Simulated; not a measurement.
These are PBE (plane waves to 420 eV, PAW) values and carry that method's errors.

Planar average of the electrostatic potential across the slab, in eV from the Fermi level, for B on the (100) surface of germanium (2x1 monohydride; a constructed slab, bottom: dihydride, held), one in a cell of 66 Å², started at the site 'bridge H-H (span 3.6 Å)':

```
z (Å)  V (eV)
-----  ------
5.25     4.29
5.54     4.29
5.83     4.29
6.12     4.29
6.42     4.29
6.71     4.29
7.00     4.29
7.29     4.29
7.58     4.28
7.87     4.26
8.17     4.22
8.46     4.11
8.75     3.82
9.04     3.14
9.33     1.05
9.62    -0.75
9.92    -1.13
10.21   -2.62
10.50   -3.76
10.79   -3.73
11.08   -3.10
11.37   -3.06
11.67   -3.73
11.96   -4.33
12.25   -3.99
12.54   -3.30
12.83   -3.27
13.12   -3.92
13.42   -4.38
13.71   -3.92
14.00   -3.26
14.29   -3.29
14.58   -4.00
14.87   -4.40
15.17   -3.87
15.46   -3.27
15.75   -3.28
16.04   -4.00
16.33   -4.33
16.62   -3.81
16.92   -3.27
17.21   -3.34
17.50   -4.00
17.79   -4.22
18.08   -3.62
18.37   -3.13
18.67   -3.57
18.96   -4.48
19.25   -5.07
19.54   -5.16
19.83   -4.97
20.12   -4.50
20.42   -4.02
20.71   -2.71
21.00   -0.63
21.29    1.29
21.58    2.08
21.87    1.63
22.17    1.82
22.46    2.51
22.75    2.82
23.04    3.46
23.33    3.90
23.62    4.05
23.92    4.11
24.21    4.13
24.50    4.14
24.79    4.15
25.08    4.15
25.37    4.15
25.67    4.15
25.96    4.15
26.25    4.15
26.54    4.15
26.83    4.15
27.12    4.15
```

Slab: 45 atoms, 12.3 Å thick at the start with caps and adatoms under the adsorbate (thin: gaps and levels are the slab's own); k 3x3x1, smearing 0.01 eV, dipole-corrected; 24 atoms held, the rest relaxed; start symmetry kept, larger cells not searched; spin-polarised, ending with about 0.6 μB a cell, a value that depends on the mesh; orders that need a larger cell were not tried, no spin-orbit, no U, no dispersion correction. The slab shows no gap over 0.04 eV on its mesh. At the end the B atom is bonded to 2 H (1.21 Å) and 2 Ge (2.23 Å). In PBE it is, or lies within 0.03 eV of, the lowest of the starts that converged.

The vacuum level lies 4.15 eV above the Fermi level over the top face and 4.29 eV above it under the bottom face.
